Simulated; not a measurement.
Step 2 of the relaxation of N on the Te site + 1 H in zinc-blende CdTe, charge 0: positions (Å) and forces (eV/Å). These are PBE, PAW (plane waves to 420 eV) values and carry that method's errors. 2×2×2 shifted k-points, no spin polarisation. The relaxation began from host sites, with small random moves. Other starts of this defect can end lower.

```
65
Lattice="13.2400 0.0000 0.0000 0.0000 0.0000 -13.2400 0.0000 13.2400 0.0000" Properties=species:S:1:pos:R:3:forces:R:3 pbc="T T T"
Cd     0.0069    -0.0032    -0.0028    0.0420   -0.0479    0.0514
Cd    -0.1182     3.1879    -3.4047   -0.2079   -0.2349   -0.2715
Cd     3.2416     3.3592    -0.0307   -0.5183    0.7091   -0.6402
Cd     3.3073    -0.0001    -3.3071    0.0623   -0.0214    0.0515
N      1.8297     5.1558    -1.4571   -1.5161   -1.3510   -1.5748
Te     1.6608     1.6416    -4.9779    0.0337    0.0444    0.0239
Te     4.9571     1.6659    -1.6578   -0.0784    0.0564    0.0340
Te     4.9545     4.9702    -4.9584   -0.0833    0.0365    0.1159
Cd     0.0919     6.5192    -0.1030    0.7625   -0.5888   -0.5781
Cd    -0.0031     9.9240    -3.3086   -0.0157   -0.0063   -0.0078
Cd     3.3089     9.9291     0.0061    0.0294   -0.0386    0.0116
Cd     3.2161     6.5765    -3.2369   -0.5132   -0.6591    0.7228
Te     1.6579    11.5816    -1.6552   -0.0202    0.0092   -0.0188
Te     1.6517     8.2685    -4.9627   -0.0169   -0.0394    0.0523
Te     4.9602     8.2652    -1.6509   -0.0686   -0.0349   -0.0071
Te     4.9642    11.5883    -4.9682    0.0051   -0.0136    0.0169
Cd    -0.0064    -0.0022    -6.6280   -0.0502   -0.0249   -0.0264
Cd     0.0029     3.3176    -9.9343   -0.0324    0.0084   -0.0135
Cd     3.3199     3.3166    -6.6185    0.0381    0.0346   -0.0190
Cd     3.3066     0.0031    -9.9334    0.0179    0.0066   -0.0224
Te     1.6557     4.9622    -8.2700   -0.0067    0.0099   -0.0070
Te     1.6476     1.6614   -11.5891   -0.0053    0.0260   -0.0511
Te     4.9669     1.6508    -8.2768   -0.0202    0.0235   -0.0020
Te     4.9639     4.9631   -11.5864   -0.0767    0.0064   -0.0473
Cd    -0.0019     6.6231    -6.6211    0.0588    0.0277   -0.0340
Cd     0.0094     9.9281    -9.9327   -0.0112   -0.0063   -0.0364
Cd     3.3098     9.9264    -6.6176    0.0172   -0.0102    0.0007
Cd     3.3063     6.6247    -9.9327    0.0124   -0.0044   -0.0242
Te     1.6561    11.5904    -8.2738    0.0070   -0.0194    0.0008
Te     1.6557     8.2693   -11.5904   -0.0463   -0.0923   -0.0935
Te     4.9655     8.2726    -8.2770   -0.0135    0.0170    0.0192
Te     4.9655    11.5905   -11.5872   -0.0011   -0.0059    0.0169
Cd     6.6215    -0.0027    -0.0007   -0.0322    0.0352   -0.0242
Cd     6.6226     3.3145    -3.3080   -0.0474    0.0078   -0.0190
Cd     9.9289     3.3124    -0.0009   -0.0302    0.0691    0.0627
Cd     9.9251     0.0019    -3.3172   -0.0426   -0.0527   -0.0646
Te     8.2809     4.9678    -1.6575   -0.0141   -0.0033    0.0100
Te     8.2733     1.6588    -4.9696    0.0240    0.0063    0.0033
Te    11.5675     1.6368    -1.6421    0.0227    0.0116    0.0474
Te    11.5786     4.9734    -4.9715   -0.0024    0.0308    0.0221
Cd     6.6191     6.6216     0.0072   -0.0046    0.0049   -0.0011
Cd     6.6165     9.9249    -3.3027   -0.0340   -0.0068   -0.0110
Cd     9.9252     9.9265    -0.0009    0.0487   -0.0313   -0.0004
Cd     9.9289     6.6299    -3.3057   -0.0061    0.0404    0.0451
Te     8.2808    11.5833    -1.6577   -0.0207    0.0152   -0.0029
Te     8.2720     8.2743    -4.9655    0.0156    0.0112   -0.0048
Te    11.5970     8.2647    -1.6513    0.0537   -0.0691    0.0163
Te    11.5839    11.5874    -4.9685    0.0017   -0.0042    0.0125
Cd     6.6198     0.0028    -6.6246    0.0103   -0.0260    0.0045
Cd     6.6208     3.3157    -9.9268   -0.0062   -0.0169   -0.0294
Cd     9.9315     3.3110    -6.6285   -0.0280   -0.0509   -0.0185
Cd     9.9237    -0.0024    -9.9286    0.0104   -0.0056   -0.0213
Te     8.2770     4.9711    -8.2721   -0.0009   -0.0127    0.0008
Te     8.2763     1.6551   -11.5900   -0.0110    0.0018    0.0209
Te    11.5851     1.6562    -8.2827    0.0013    0.0056    0.0210
Te    11.5938     4.9641   -11.5996    0.0736    0.0300   -0.0657
Cd     6.6173     6.6247    -6.6194   -0.0372   -0.0170    0.0280
Cd     6.6136     9.9262    -9.9318    0.0056    0.0100   -0.0111
Cd     9.9270     9.9283    -6.6244   -0.0002    0.0033    0.0222
Cd     9.9362     6.6157    -9.9276    0.0324    0.0075   -0.0449
Te     8.2746    11.5799    -8.2766   -0.0194    0.0160    0.0002
Te     8.2804     8.2757   -11.5799   -0.0114   -0.0107   -0.0001
Te    11.5870     8.2795    -8.2734   -0.0021   -0.0202   -0.0109
Te    11.5834    11.5857   -11.5900    0.0071   -0.0013    0.0189
H      0.9542     4.3114    -2.3700    2.2590    2.2056    2.3514
```

The cell's energy here lies 2.80 eV above the relaxed end, reached after 10 steps.
